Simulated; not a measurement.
Consider CsI in the CsCl type structure (space group Pm-3m, No. 221; a = 4.667 Å). Axes: x, y, z lie along the cube axes.

(Cell as relaxed with PBE.)

Levels (PAW): PBE (420 eV, scalar-relativistic without spin-orbit coupling); r2SCAN (500 eV, without spin-orbit coupling).

Each level relaxes its own structure.

| base | PBE | r2SCAN |
|---|---|---|
| volume per atom | 50.82 Å³ | 48.99 Å³ |
| lattice parameter a | 466.7 pm | 461.0 pm |
| band gap | 3.69 eV | 4.51 eV |

Perturbation: biaxial strain −1.76 %, plane normal [001], relaxed out of plane (Cartesian); in-plane vectors clamped, the third vector and the atoms free.

```csv
quantity,PBE,r2SCAN
out-of-plane strain,+0.76 %,(withheld)
electron mass,"0.27 mₑ out of plane, 0.30 mₑ in plane (at Γ)",(withheld)
shift of the gap caused by the change,+0.04 eV,(withheld)
energy relative to the base (free energy F),+2.4 meV/atom,(withheld)
```

Q: Predict the r2SCAN column.

A: 
- out-of-plane strain, r2SCAN: +1.00 %
- electron mass, r2SCAN: 0.25 mₑ out of plane, 0.51 mₑ in plane (at Γ)
- shift of the gap caused by the change, r2SCAN: -0.04 eV
- energy relative to the base (free energy F), r2SCAN: +2.7 meV/atom

PBE's out-of-plane strain lies 0.245 % below r2SCAN's; PBE's shift of the gap caused by the change lies 0.074 eV above r2SCAN's; PBE's energy relative to the base lies 0.3 meV/atom below r2SCAN's. Neither level is exact; r2SCAN is the comparison here, not a measurement.

Spin-orbit coupling, missing from the scalar runs, can matter with I. Masses are band curvatures over ±0.01 Å⁻¹ around the edge. No phonon test of stability was made.
